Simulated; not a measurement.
## A constructed model of the (111) surface of fcc Au, a layer of Sc in place of the third plane (bottom of the slab: a bare face, its two planes held)

Calculation: PBE (plane waves to 420 eV, PAW).

Set-up: 6 atoms, 12.4 Å thick at the start; mesh 15x15x1; 0.1 eV smearing; dipole correction on; 2 atoms held, the rest relaxed; symmetry of the start imposed; no spin, no spin-orbit, no U. In PBE it is, or lies within 0.01 eV a 1x1 cell of, the lowest of the 2 structures of its composition computed so far; larger cells were not tried.

```
Item                                            Value
-----------------------------  ----------------------
work function of the top face                 5.08 eV
energy released by relaxation                 0.25 eV
cost                           roughly 3 core-minutes
```
